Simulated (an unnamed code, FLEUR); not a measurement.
An unnamed-code input for a self-consistent single point of ZnCu₂GeS₄ (I-4, 8 atoms in the cell) (DFT, PBE, plane waves, default PAW files):

Unnamed-code input:
```yaml
# ZnCu2GeS4
crystal:
  lattice:
    - [-2.68639600, 2.68639600, 5.38120900]
    - [2.68639600, -2.68639600, 5.38120900]
    - [2.68639600, 2.68639600, -5.38120900]
  atoms:
    - { symbol: Cu, position_ang: [0.00000000, 0.00000000, 0.00000000] }
    - { symbol: Cu, position_ang: [0.00000000, 2.68639600, 2.69060450] }
    - { symbol: Zn, position_ang: [2.68639600, 0.00000000, 2.69060450] }
    - { symbol: Ge, position_ang: [0.00000000, 0.00000000, 5.38120900] }
    - { symbol: S, position_ang: [1.37543475, 1.38080754, 4.00361950] }
    - { symbol: S, position_ang: [1.31096125, 1.30558846, -1.37758950] }
    - { symbol: S, position_ang: [1.38080754, -1.37543475, 6.75879850] }
    - { symbol: S, position_ang: [1.30558846, 4.06183075, 1.37758950] }
basis:
  ecutwfc: 420.0
kpoints:
  mp_grid: { grid: [4, 4, 4] }
hamiltonian:
  xc: pbe
  pseudopotentials: { kind: paw }
scf:
  occupations: { method: gaussian, width: 0.1 }
output:
  forces: true
  eigenvalues: true
  stress: true
```

Write the same calculation as an input for FLEUR.

One input that does it (others would too):

Input of the input generator:

```
scf ZnCu2GeS4
&input film=f /
-5.0765527023 5.0765527023 10.1690112294
5.0765527023 -5.0765527023 10.1690112294
5.0765527023 5.0765527023 -10.1690112294
1.0
1.0 1.0 1.0

8
29 0.0000000000 -0.0000000000 -0.0000000000
29 0.7500000000 0.2500000000 0.5000000000
30 0.2500000000 0.7500000000 0.5000000000
32 0.5000000000 0.5000000000 -0.0000000000
16 0.6290000000 0.6280000000 0.5130000000
16 0.1150000000 0.1160000000 0.4870000000
16 0.3720000000 0.8850000000 0.0010000000
16 0.8840000000 0.3710000000 0.9990000000

&comp jspins=1 /
&kpt div1=4 div2=4 div3=4 gamma=t /
&end /
```

```xml
<?xml version="1.0" encoding="UTF-8" standalone="no"?>
<fleurInput fleurInputVersion="0.39">
   <comment>
      scf ZnCu2GeS4                                                                                       
   </comment>
   <calculationSetup>
      <cutoffs Kmax="4.1" Gmax="12.3" GmaxXC="12.3" numbands="0"/>
      <scfLoop itmax="100" minDistance="0.00001" maxIterBroyd="40" imix="Anderson" alpha="0.05" precondParam="0.0" spinf="2.0"/>
      <coreElectrons ctail="T" frcor="F" kcrel="0" coretail_lmax="0"/>
      <xcFunctional name="pbe" relativisticCorrections="F"/>
      <magnetism jspins="1"/>
      <soc l_soc="F" theta="0.0" phi="0.0" spav="F"/>
      <expertModes spex="0" secvar="F"/>
      <geometryOptimization l_f="T" forcealpha="1.0" forcemix="BFGS" epsdisp="0.00001" epsforce="0.00001"/>
      <ldaU l_linMix="F" mixParam="0.05" spinf="1.0"/>
   </calculationSetup>
   <cell>
      <bzIntegration valenceElectrons="72.0" mode="gauss" fermiSmearingEnergy="0.00367493">
         <kPointListSelection listName="default-1"/>
         <!-- k-points included here -->
         <xi:include xmlns:xi="http://www.w3.org/2001/XInclude" href="kpts.xml"> </xi:include>
      </bzIntegration>
      <!-- symmetry operations included here -->
      <xi:include xmlns:xi="http://www.w3.org/2001/XInclude" href="sym.xml"> </xi:include>
      <bulkLattice scale="1.0">
         <bravaisMatrix>
            <row-1>   -5.0765527022999999     5.0765527022999999    10.1690112294000006</row-1>
            <row-2>    5.0765527022999999    -5.0765527022999999    10.1690112294000006</row-2>
            <row-3>    5.0765527022999999     5.0765527022999999   -10.1690112294000006</row-3>
         </bravaisMatrix>
      </bulkLattice>
   </cell>
   <atomSpecies>
      <species name="Copper (Cu)" element="Cu" atomicNumber="29">
         <mtSphere radius="2.46" gridPoints="849" logIncrement="0.015"/>
         <atomicCutoffs lmax="10" lnonsphr="8"/>
         <electronConfig flipSpins="F">
            <coreConfig>(1s1/2) (2s1/2) (2p1/2) (2p3/2) (3s1/2) (3p1/2) (3p3/2)</coreConfig>
            <valenceConfig>(4s1/2) (3d3/2) (3d5/2)</valenceConfig>
            <stateOccupation state="(4s1/2)" spinUp="0.5" spinDown="0.5"/>
         </electronConfig>
         <energyParameters s="4" p="4" d="3" f="4"/>
         <lo type="HELO" l="2" n="4" eDeriv="0"/>
      </species>
      <species name="Zinc (Zn)" element="Zn" atomicNumber="30">
         <mtSphere radius="2.47" gridPoints="853" logIncrement="0.015"/>
         <atomicCutoffs lmax="10" lnonsphr="8"/>
         <electronConfig flipSpins="F">
            <coreConfig>(1s1/2) (2s1/2) (2p1/2) (2p3/2) (3s1/2) (3p1/2) (3p3/2)</coreConfig>
            <valenceConfig>(4s1/2) (3d3/2) (3d5/2)</valenceConfig>
         </electronConfig>
         <energyParameters s="4" p="4" d="3" f="4"/>
         <lo type="HELO" l="2" n="4" eDeriv="0"/>
      </species>
      <species name="Germanium (Ge)" element="Ge" atomicNumber="32">
         <mtSphere radius="2.61" gridPoints="899" logIncrement="0.014"/>
         <atomicCutoffs lmax="10" lnonsphr="8"/>
         <electronConfig flipSpins="F">
            <coreConfig>(1s1/2) (2s1/2) (2p1/2) (2p3/2) (3s1/2) (3p1/2) (3p3/2)</coreConfig>
            <valenceConfig>(4s1/2) (3d3/2) (3d5/2) (4p1/2) (4p3/2)</valenceConfig>
            <stateOccupation state="(4p1/2)" spinUp="0.3333333333333" spinDown="0.3333333333333"/>
            <stateOccupation state="(4p3/2)" spinUp="0.6666666666667" spinDown="0.6666666666667"/>
         </electronConfig>
         <energyParameters s="4" p="4" d="3" f="4"/>
         <lo type="HELO" l="2" n="4" eDeriv="0"/>
      </species>
      <species name="Sulfur (S)" element="S" atomicNumber="16">
         <mtSphere radius="1.61" gridPoints="555" logIncrement="0.021"/>
         <atomicCutoffs lmax="6" lnonsphr="4"/>
         <electronConfig flipSpins="F">
            <coreConfig>(1s1/2) (2s1/2) (2p1/2) (2p3/2)</coreConfig>
            <valenceConfig>(3s1/2) (3p1/2) (3p3/2)</valenceConfig>
            <stateOccupation state="(3p1/2)" spinUp="0.6666666666667" spinDown="0.6666666666667"/>
            <stateOccupation state="(3p3/2)" spinUp="1.3333333333333" spinDown="1.3333333333333"/>
         </electronConfig>
         <energyParameters s="3" p="3" d="3" f="4"/>
      </species>
   </atomSpecies>
   <atomGroups>
      <atomGroup species="Copper (Cu)">
         <relPos label="                   1">.0000000000 .0000000000 .0000000000</relPos>
         <force calculate="T" relaxXYZ="TTT"/>
      </atomGroup>
      <atomGroup species="Copper (Cu)">
         <relPos label="                   2">-1.000/4.000 1.000/4.000 1.000/2.000</relPos>
         <force calculate="T" relaxXYZ="TTT"/>
      </atomGroup>
      <atomGroup species="Zinc (Zn)">
         <relPos label="                   3">1.000/4.000 -1.000/4.000 1.000/2.000</relPos>
         <force calculate="T" relaxXYZ="TTT"/>
      </atomGroup>
      <atomGroup species="Germanium (Ge)">
         <relPos label="                   4">1.000/2.000 1.000/2.000 .0000000000</relPos>
         <force calculate="T" relaxXYZ="TTT"/>
      </atomGroup>
      <atomGroup species="Sulfur (S)">
         <relPos label="                   5">-.3710000000 -.3720000000 -.4870000000</relPos>
         <relPos label="                   6">.1150000000 .1160000000 .4870000000</relPos>
         <relPos label="                   7">.3720000000 -.1150000000 .0010000000</relPos>
         <relPos label="                   8">-.1160000000 .3710000000 -.0010000000</relPos>
         <force calculate="T" relaxXYZ="TTT"/>
      </atomGroup>
   </atomGroups>
   <output dos="F" band="F" slice="F">
      <checks vchk="F" cdinf="F"/>
      <bandDOS minEnergy="-.5*Htr" maxEnergy="0.5*Htr" sigma="0.015" storeEVData="T"/>
      <vacuumDOS vacdos="F" integ="F" star="F" nstars="0" locx1="0.0" locy1="0.0" locx2="0.0" locy2="0.0" nstm="0" tworkf="0.0"/>
      <unfoldingBand unfoldBand="F" supercellX="1" supercellY="1" supercellZ="1"/>
      <plotting iplot="0" polar="F">
         <plot TwoD="T" vec1="  1.0  0.0  0.0" vec2="  0.0  1.0  0.0" vec3="  0.0  0.0  1.0" zero="  0.0  0.0  0.0" file="plot"/>
      </plotting>
      <chargeDensitySlicing numkpt="0" minEigenval="0.0" maxEigenval="0.0" nnne="0" pallst="F"/>
      <specialOutput eonly="F"/>
      <magneticCircularDichroism mcd="F" energyLo="-10.0" energyUp="0.0"/>
   </output>
  <!-- We include the file relax.xml here to enable relaxations (see documentation) -->
  <xi:include xmlns:xi="http://www.w3.org/2001/XInclude" href="relax.xml"> <xi:fallback/> </xi:include>
</fleurInput>
```

Basis, cutoffs, solver keys and any potentials are the target program's own. This input uses DFT, PBE, all-electron FLAPW (FLEUR), scalar-relativistic valence. It gives the energy and forces but not the stress that the unnamed-code input also asks for. With `l_f="T"`, FLEUR also generates displacements for a relaxation step once the density has converged; for the single point they are left unused.

The starting cell was generated: these elements placed on a structure prototype, without a prior relaxation; it need not be a known phase or ordering of this composition. Its lattice was rescaled by a random factor within 2.5 % of one.
